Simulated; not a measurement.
# Response to strain in InP

The reference is InP in the zinc blende structure (space group F-43m, No. 216; a = 5.8269 Å). Axes: x, y, z lie along the cube axes.

Strains are applied to the cell and any free atomic positions relax; under biaxial strain the out-of-plane vector relaxes too.

All numbers come from DFT with LDA, PAW potentials and a 420 eV plane-wave cutoff, no spin-orbit coupling.

Candidates:
(a) biaxial strain +0.42 %, plane normal [111], relaxed out of plane
(b) biaxial strain −1.67 %, plane normal [111], relaxed out of plane
(c) biaxial strain −2.50 %, plane normal [111], relaxed out of plane
(d) biaxial strain +0.83 %, plane normal [111], relaxed out of plane
(e) biaxial strain +1.25 %, plane normal [111], relaxed out of plane

Notes on the quantities. energy relative to the base: free energy F.

### Question
Order them by energy relative to the base, lowest first.

### Answer
(a) biaxial strain +0.42 %, plane normal [111], relaxed out of plane (+0.4 meV/atom), (d) biaxial strain +0.83 %, plane normal [111], relaxed out of plane (+1.5 meV/atom), (e) biaxial strain +1.25 %, plane normal [111], relaxed out of plane (+3.5 meV/atom), (b) biaxial strain −1.67 %, plane normal [111], relaxed out of plane (+6.5 meV/atom), (c) biaxial strain −2.50 %, plane normal [111], relaxed out of plane (+15 meV/atom)

Stability against distortions was not tested.
